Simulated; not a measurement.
A structure of Cu-slab on Co-slab (a run towards one local minimum of the spacing) (facing atoms over hollows or bridges; layers strained to one cell; started ferromagnetic) off equilibrium:

```yaml
crystal:
  lattice:
    - [2.44522, 0.00000, 0.00000]
    - [-1.22261, 2.11762, 0.00000]
    - [0.00000, 0.00000, 32.41800]
  atoms:
    - { symbol: Co, position: [0.33333, 0.66667, 0.27762], spin: 1.7 }
    - { symbol: Co, position: [0.66667, 0.33333, 0.33916], spin: 1.7 }
    - { symbol: Co, position: [0.33333, 0.66667, 0.40070], spin: 1.7 }
    - { symbol: Co, position: [0.66667, 0.33333, 0.46224], spin: 1.7 }
    - { symbol: Cu, position: [0.33333, 0.66667, 0.53165] }
    - { symbol: Cu, position: [0.00000, 0.00000, 0.59523] }
    - { symbol: Cu, position: [0.66667, 0.33333, 0.65881] }
    - { symbol: Cu, position: [0.33333, 0.66667, 0.72239] }
```

These are PBE+D3(BJ) (plane waves to 420 eV, PAW) values and carry that method's errors. No spin–orbit coupling. Its k-point mesh 21×21×1, Fermi–Dirac width 0.05 eV. A dipole correction is on.

Question: What forces act on the atoms (eV/Å, in the order given)?

Answer: 
```json
[
 {"atom": "Co1", "Fx": "0.000", "Fy": "0.000", "Fz": "0.168"},
 {"atom": "Co2", "Fx": "0.000", "Fy": "0.000", "Fz": "-0.469"},
 {"atom": "Co3", "Fx": "0.000", "Fy": "0.000", "Fz": "0.514"},
 {"atom": "Co4", "Fx": "0.000", "Fy": "0.000", "Fz": "0.334"},
 {"atom": "Cu5", "Fx": "0.000", "Fy": "0.000", "Fz": "-0.764"},
 {"atom": "Cu6", "Fx": "0.000", "Fy": "0.000", "Fz": "0.004"},
 {"atom": "Cu7", "Fx": "0.000", "Fy": "0.000", "Fz": "-0.064"},
 {"atom": "Cu8", "Fx": "0.000", "Fy": "0.000", "Fz": "0.278"}
]
```
